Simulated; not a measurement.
```
Co7Hf
1.0
    3.56451    -3.56451     0.00000
    3.56451     3.56451     0.00000
    0.00000     0.00000     3.49185
Hf Co
1 7
Direct
  0.50000   0.50000   0.50000
  0.00000   0.00000   0.50000
  0.23031   0.23031   0.00000
  0.76969   0.76969   0.00000
  0.76969   0.23031   0.00000
  0.23031   0.76969   0.00000
  0.00000   0.50000   0.50000
  0.50000   0.00000   0.50000
```
The run started spin-polarised.

Started from parallel moments at a Fermi-Dirac width of 0.03 eV, does a moment survive in PBEsol?

Yes: a total moment of 8.87 μB a cell, with the Co moments ferromagnetically aligned and a small opposite moment on Hf. A nonmagnetic transport calculation would be of the wrong state; other orders weren't tried.

Spin-orbit coupling is left out.

Computed structure with no diffraction record at hand here (it may be known, metastable or hypothetical): HfCo7 (P4/mmm).
